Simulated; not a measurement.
Starting structure for a constructed model of the (100) surface of germanium, top plane replaced by Sb dimers, 2x1 (bottom of the slab: dihydride, held).

```yaml
crystal:
  lattice:
    - [8.14587, 0.00000, 0.00000]
    - [0.00000, 4.07294, 0.00000]
    - [0.00000, 0.00000, 28.00000]
  atoms:
    - { symbol: Ge, position: [0.25000, 0.00000, 0.32937] }
    - { symbol: Ge, position: [0.75000, 0.00000, 0.32937] }
    - { symbol: Ge, position: [0.25000, 0.50000, 0.38080] }
    - { symbol: Ge, position: [0.75000, 0.50000, 0.38080] }
    - { symbol: Ge, position: [0.00000, 0.50000, 0.43223] }
    - { symbol: Ge, position: [0.50000, 0.50000, 0.43223] }
    - { symbol: Ge, position: [0.00000, 0.00000, 0.48366] }
    - { symbol: Ge, position: [0.50000, 0.00000, 0.48366] }
    - { symbol: Ge, position: [0.25000, 0.00000, 0.53509] }
    - { symbol: Ge, position: [0.75000, 0.00000, 0.53509] }
    - { symbol: Ge, position: [0.25000, 0.50000, 0.58652] }
    - { symbol: Ge, position: [0.75000, 0.50000, 0.58652] }
    - { symbol: Ge, position: [0.00000, 0.50000, 0.63794] }
    - { symbol: Ge, position: [0.50000, 0.50000, 0.63794] }
    - { symbol: Sb, position: [0.07254, 0.00000, 0.70652] }
    - { symbol: Sb, position: [0.42746, 0.00000, 0.68170] }
    - { symbol: H, position: [0.39806, 0.00000, 0.29348] }
    - { symbol: H, position: [0.10194, 0.00000, 0.29348] }
    - { symbol: H, position: [0.89806, 0.00000, 0.29348] }
    - { symbol: H, position: [0.60194, 0.00000, 0.29348] }
```

Method: PBE (plane waves to 420 eV, PAW).

Model: 20-atom slab, 11.6 Å thick at the start with caps and adatoms (thin: gaps and levels are the slab's own), 4x7x1 mesh, Fermi-Dirac 0.025 eV, dipole correction, 8 atoms held, the rest relaxed; symmetry of the start imposed; no spin, no spin-orbit, no U. Held atoms (counted from 1): 1, 2, 3, 4, 17, 18, 19, 20.

Problem. Which atoms move most when this structure relaxes, how far, and what energy is gained?

Solution. the energy falls by 1.15 eV. It is one candidate, not shown to be the stable structure of the face. Moves over a fifth of the largest (Å, atoms counted from 1):

| atom | Δx | Δy | Δz |
|---|---|---|---|
| Sb16 | 0.04 | 0.00 | 0.43 |
| Sb15 | -0.03 | 0.00 | -0.26 |
| Ge11 | 0.00 | 0.00 | -0.17 |
| Ge13 | 0.14 | 0.00 | -0.04 |
| Ge14 | -0.14 | 0.00 | -0.04 |
| Ge9 | 0.00 | 0.00 | -0.11 |
| Ge12 | 0.00 | 0.00 | 0.11 |

Path of the relaxation:

```csv
step,E − E_final (eV),largest force component (eV/Å)
1,1.154,3.573
2,0.280,1.361
3,0.032,0.251
4,0.005,0.145
5,0.000,0.052
6,0.000,0.006
```
